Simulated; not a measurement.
## Step by step: formation energy of C_i in Pd (fcc, Fm-3m)

This concerns the formation energy of C_i in Pd (fcc, Fm-3m). Reaction: C (graphite) + 32 Pd (fcc) → cell A.

A: a supercell of 32 sites of Pd (fcc, Fm-3m) with C off the lattice sites (6 Pd at 2.00 Å); spin state with PBE: run without spin.

Method: PAW, neutral cells at 0 K with nuclei at rest, on structures from PBE+D3(BJ). The program runs with its default PAW set. Other levels take these structures. The lattices are those relaxed with PBE+D3(BJ), so at other levels the solids can be strained, which adds to the spread. Larger cells are relaxed from a start prepared with the learned potential CHGNet, on a coarser mesh till forces fall under 0.03 eV/Å, which some starts already meet. Mesh and cell size may move defect energies by 0.1 eV or more. Cell A has symmetry Pm-3m and got no random move, so less symmetric positions, which may lie lower, weren't tried.

Total energies of the cells in eV, at zero smearing width. They compare only within one column; the weights balance every element.

| cell | atoms | weight | r2SCAN+D4 | RPBE |
|---|---|---|---|---|
| A: Pd:C_i | 33 | +1 | -223800.35609 | -223628.43116 |
| C (graphite) | 4 | −1/4 | -1006.96431 | -1008.87576 |
| Pd (fcc) | 32 | −1 | -223549.00402 | -223377.26544 |

r2SCAN+D4: (-223800.35609) − 1/4 × (-1006.96431) − (-223549.00402) = 0.389 eV.

RPBE: (-223628.43116) − 1/4 × (-1008.87576) − (-223377.26544) = 1.053 eV.

What follows from the r2SCAN+D4 value: With the reservoirs of the reaction as written, and without entropy terms or charged states, the share of sites that hold the defect in equilibrium is exp(−0.39 eV/k_BT) = 0.011 at 1000 K.
